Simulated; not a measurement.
A bare Nb wire, cut from bcc Nb along [110], 15 atoms a period, relaxed period 3.190 Å, atoms relaxed at each strain. The wire shortened strongly as it relaxed: its period is now close to the cubic lattice constant of bcc Nb, not to the √2 times longer repeat along [110]. Its axis is thus like bcc [001], and the stiffness is that of this reoriented wire.

```json
[
 {"strain": "-0.015", "energy (meV a period)": "+38.5", "axial force (nN)": "-2.60"},
 {"strain": "+0.015", "energy (meV a period)": "+38.2", "axial force (nN)": "+2.53"}
]
```

Computed with PBE (plane waves to 420 eV, PAW). Mesh 1×1×14. No spin polarisation, so a magnetic state wasn't tested. Periodic along z alone, in a cell of 16 × 18 Å across the axis. An idealised model, cut from the bulk lattice. It keeps the symmetry and the number of atoms a period of its start, so it need not be a minimum against all distortions. Values not marked SOC lack spin–orbit coupling. Buckling under compression is shut out by symmetry and the short period. Energies are free energies at a Fermi–Dirac width of 0.05 eV, from the unstrained cell.

Largest distance between nuclei across the axis 9.8 Å.

### Question
Work out the axial stiffness dF/dε in two ways, and what it means for a modulus.

### Answer
From the forces: (+2.53 − (-2.60))/0.030 = 171 nN. From the energies: (E₊ + E₋)/(ε² c) = 0.0767 eV/(0.015² × 3.190 Å) = 106.9 eV/Å = 171 nN. The two agree to within 1 %. A modulus needs an area, which is a convention at this size: a disc as wide as the nuclei (9.8 Å) gives 227 GPa, one 2.5 Å wider 144 GPa.
